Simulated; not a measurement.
**Response to strain in BN**

The parent structure is BN in the h-BN type structure (space group P6_3/mmc, No. 194; a = 2.501 Å, c = 6.526 Å; layered, stacked along the Cartesian z axis). Axes: x lies along a and z along c of the hexagonal cell.

Strains are applied to the cell and any free atomic positions relax; under biaxial strain the out-of-plane vector relaxes too.

Level of theory: r2SCAN+rVV10 (PAW; 500 eV plane waves; spin-orbit coupling left out).

```json
[
 {"variant": "base", "gap character": "indirect, k = (0.267, 1/3, 0) in the run's primitive reciprocal basis → M", "band gap": "4.74 eV", "smallest direct gap": "5.18 eV", "shortest interatomic distance": "1.444 Å"},
 {"variant": "biaxial strain −4.40 %, plane normal [001], relaxed out of plane", "gap character": "indirect, k = (0.267, -0.400, 0) in the run's primitive reciprocal basis → M", "band gap": "4.97 eV", "smallest direct gap": "5.54 eV", "shortest interatomic distance": "1.380 Å"},
 {"variant": "biaxial strain −3.02 %, plane normal [001], relaxed out of plane", "gap character": "indirect, k = (0.267, -0.400, 0) in the run's primitive reciprocal basis → M", "band gap": "4.90 eV", "smallest direct gap": "5.43 eV", "shortest interatomic distance": "1.400 Å"},
 {"variant": "biaxial strain +2.40 %, plane normal [001], relaxed out of plane", "gap character": "indirect, k = (0.267, -0.400, 0) in the run's primitive reciprocal basis → M", "band gap": "4.61 eV", "smallest direct gap": "4.98 eV", "shortest interatomic distance": "1.478 Å"},
 {"variant": "isotropic strain +3.98 %", "gap character": "–", "band gap": "4.58 eV", "smallest direct gap": "4.98 eV", "shortest interatomic distance": "1.501 Å"},
 {"variant": "isotropic strain +5.63 %", "gap character": "–", "band gap": "4.51 eV", "smallest direct gap": "4.85 eV", "shortest interatomic distance": "1.525 Å"},
 {"variant": "uniaxial strain ε_xx = −0.92 %", "gap character": "indirect, k = (0.400, 0.267, 0) in the run's primitive reciprocal basis → Y", "band gap": "4.72 eV", "smallest direct gap": "5.21 eV", "shortest interatomic distance": "1.435 Å"},
 {"variant": "uniaxial strain ε_xx = +2.85 %", "gap character": "indirect, k = (0.267, 1/3, 0) in the run's primitive reciprocal basis → S", "band gap": "4.59 eV", "smallest direct gap": "4.97 eV", "shortest interatomic distance": "1.451 Å"},
 {"variant": "uniaxial strain ε_xx = +5.35 %", "gap character": "indirect, k = (0.200, 0.400, 0) in the run's primitive reciprocal basis → S", "band gap": "4.47 eV", "smallest direct gap": "4.76 eV", "shortest interatomic distance": "1.455 Å"},
 {"variant": "uniaxial strain ε_zz = −2.46 %", "gap character": "indirect, k = (0.267, 1/3, 0) in the run's primitive reciprocal basis → M", "band gap": "4.70 eV", "smallest direct gap": "5.10 eV", "shortest interatomic distance": "1.444 Å"}
]
```

Stability against distortions was not tested. Labels are those of the standard path for the cell's own space group. The biaxial runs use in-plane cell vectors at an acute angle, the base run ones at an obtuse angle. The point (0.267, -0.400, 0) of the biaxial runs is therefore the same as (0.267, 1/3, 0) of the base: biaxial strain doesn't shift the valence-band maximum to another mesh point.
